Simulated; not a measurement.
Run on Rb2Te (I4mm, 3 atoms in the cell): relaxation of the atoms.

Level of theory: LDA (PW92), default PAW files made with PBE (plane waves).

The change in words: one atom moved by 0.15 angstrom; relax: default → atoms; relax.f_tol: default → 0.001 eV/Å. Reference geometry:
```
CELL_PARAMETERS angstrom
      0.00000     4.26826     4.26826
      4.26826     0.00000     4.26826
      4.26826     4.26826     0.00000
ATOMIC_POSITIONS crystal
  Rb 0.25000 0.25000 0.25000
  Rb 0.75000 0.75000 0.75000
  Te 0.00000 0.00000 0.00000
```

Reference input (self-consistent single point, DFT, LDA (PW92), plane waves, default PAW files made with PBE): basis.ecutwfc = 420 eV; kpoints.mp_grid.grid = 5 5 5; hamiltonian.xc = lda; hamiltonian.pseudopotentials = {kind: paw} (the program's default PAW files); scf.occupations.method = fermi_dirac; scf.occupations.width = 0.05 eV. This run's input differs from it in these lines:

Input:
```diff
@@ -8,3 +8,3 @@
     - { symbol: Rb, position: [0.750000, 0.750000, 0.750000] }
-    - { symbol: Te, position: [0.000000, 0.000000, 0.000000] }
+    - { symbol: Te, position: [0.017572, 0.017572, -0.017572] }
 basis:
@@ -18,2 +18,4 @@
   occupations: { method: fermi_dirac, width: 0.05 }
+relax:
+  f_tol: 0.001
 output:
```

Output, abridged:

```
   [... SCF lines of the steps left out ...]
relax step   1: F+E_penalty+E_count = -13171.69266792 eV  Δ(F+E_penalty+E_count) = +0.000e0 eV  max|allowed force component| = 2.211e-1 eV/Å  Δτ_max = 0.0000 Å  (6 SCF iters, dr2 threshold 1.00e-7 eV, accepted)
relax step   2: F+E_penalty+E_count = -13171.70338046 eV  Δ(F+E_penalty+E_count) = -1.071e-2 eV  max|allowed force component| = 1.310e-1 eV/Å  Δτ_max = 0.0405 Å  (4 SCF iters, dr2 threshold 3.05e-6 eV, accepted)
relax step   3: F+E_penalty+E_count = -13171.70923385 eV  Δ(F+E_penalty+E_count) = -5.853e-3 eV  max|allowed force component| = 5.433e-3 eV/Å  Δτ_max = 0.0570 Å  (5 SCF iters, dr2 threshold 1.07e-6 eV, accepted)
relax step   4: F+E_penalty+E_count = -13171.70923391 eV  Δ(F+E_penalty+E_count) = -5.842e-8 eV  max|allowed force component| = 5.439e-3 eV/Å  Δτ_max = 0.0000 Å  (4 SCF iters, accepted)
relax step   5: F+E_penalty+E_count = -13171.70924394 eV  Δ(F+E_penalty+E_count) = -1.004e-5 eV  max|allowed force component| = 8.870e-5 eV/Å  Δτ_max = 0.0025 Å  (5 SCF iters, accepted)
the relaxation is at rest under the 8 symmetry operations that the run kept from its start: a minimum is not shown …
Stability not checked: this state was not tested for a lower state beside it, because too few of the mixer's solves of this state at the end of the SCF gave a …
Free energy (F): -13171.709244 eV
Internal energy: -13171.709244 eV  (E = F + TS)
E sigma→0 (E₀):  -13171.709244 eV
Entropy (-TS):   -0.000000 eV (-0.000 meV/atom)
Fermi energy:    3.480992 eV
--- Forces (eV/Å), atoms counted from 1 ---
  atom   1  Rb     0.00000000    -0.00000000    -0.00004688
   [... lines left out ...]
  F+E_penalty+E_count = -13171.70924394 eV   max|allowed force component| = 8.870e-5 eV/Å
  atoms:
    - { symbol: Rb, position: [0.25585968466278136, 0.25585968466278136, 0.24414031533721864] }
    - { symbol: Rb, position: [0.7558596846627813, 0.7558596846627813, 0.7441403153372187] }
    - { symbol: Te, position: [0.005852630674437301, 0.005852630674437301, -0.005852630674437301] }
```

The run converged. 

Summary of the result:
| Property | Value |
|---|---|
| Free energy E − TS (on the zero of these files) | -13171.7092 eV |
| Gap on the k-point mesh | 1.67 eV |
| Pressure | -1.17 GPa |
| Relaxation steps | 5 |

The starting cell comes from a database of computed structures (which also holds hypothetical and non-ambient phases and stackings), without a prior relaxation at this level. Its lattice was rescaled by up to half a per cent. For this run, on top of that: one atom moved by 0.15 angstrom. Spin-orbit coupling is off. The relaxation keeps the symmetry of its start, so its end need not be a minimum. The program's pressure includes its estimate of the finite-basis (Pulay) stress.
